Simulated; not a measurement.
Start from AgBr in the rock salt structure (space group Fm-3m, No. 225).

```cif
data_Ag4Br4
_chemical_formula_sum 'Ag4 Br4'
_space_group_name_H-M_alt 'Fm-3m'
_space_group_IT_number 225
_space_group_name_Hall '-F 4 2 3'
_cell_length_a 5.78434
_cell_length_b 5.78434
_cell_length_c 5.78434
_cell_angle_alpha 90.000
_cell_angle_beta 90.000
_cell_angle_gamma 90.000
loop_
_atom_site_label
_atom_site_type_symbol
_atom_site_symmetry_multiplicity
_atom_site_Wyckoff_symbol
_atom_site_fract_x
_atom_site_fract_y
_atom_site_fract_z
_atom_site_occupancy
Ag1 Ag 4 a 0.00000 0.00000 0.00000 1
Br1 Br 4 b 0.50000 0.50000 0.50000 1
```
(The calculation used a cell of 2 atoms; values per cell refer to that cell.)

Method: Kohn–Sham DFT with the r2SCAN functional, run with PAW and 500 eV plane waves, spin-orbit coupling left out.

Base values:

| Quantity | Value |
|---|---|
| Smallest direct gap | 3.20 eV |
| Volume per atom | 24.19 Å³ |
| Valley order | Γ 1.29 eV; X along ⟨100⟩ 2.24 eV |

The change: cell and atoms relaxed at a pressure of 0.3 GPa.

**Question.** What happens to the smallest direct gap, volume per atom and valley order?

**Answer.** The smallest direct gap grows by 0.022 eV (3.20 eV → 3.23 eV); the volume per atom drops by 0.15 Å³ to 24.04 Å³; the valley order (the lowest conduction-band minima on the path, energy above the VBM, named in the base's zone) changes from Γ 1.29 eV; X along ⟨100⟩ 2.24 eV to Γ 1.29 eV; X along ⟨100⟩ 2.22 eV.

Load acts through the strain it causes; cell and atoms are relaxed under it. Stability against distortions was not tested.
